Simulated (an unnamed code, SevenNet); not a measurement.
# HgTe (P3₁21, No. 152; start mp-358; cinnabar type, known under pressure, here relaxed at zero pressure; HgTe is zincblende at ambient conditions): properties by level of theory

```tsv
level (code)	equilibrium lattice constant a (Å)	lattice parameter c (Å)
SevenNet-0 (SevenNet)	[?]	[?]
SevenNet-l3i5 (SevenNet)	[?]	[?]
LDA (unnamed code)	4.438	[?]
PBE (unnamed code)	4.742	[?]
```

**Question.** What belongs in the gaps?

**Answer.** 
- SevenNet-0 (SevenNet), equilibrium lattice constant a (Å): 4.629
- SevenNet-0 (SevenNet), lattice parameter c (Å): 10.712
- SevenNet-l3i5 (SevenNet), equilibrium lattice constant a (Å): 4.690
- SevenNet-l3i5 (SevenNet), lattice parameter c (Å): 10.459
- LDA (unnamed code), lattice parameter c (Å): 10.056
- PBE (unnamed code), lattice parameter c (Å): 10.395

Caveats: the relaxation could not lower the start's symmetry, so the cell can be a saddle point above a distorted one (SevenNet-0, SevenNet-l3i5, LDA, PBE). The unnamed code's density-functional and Hartree–Fock values are scalar-relativistic unless marked +SOC, with PAW data made under PBE.

Static lattice: no zero-point or thermal effects.

A start named mp-… is a Materials Project structure.
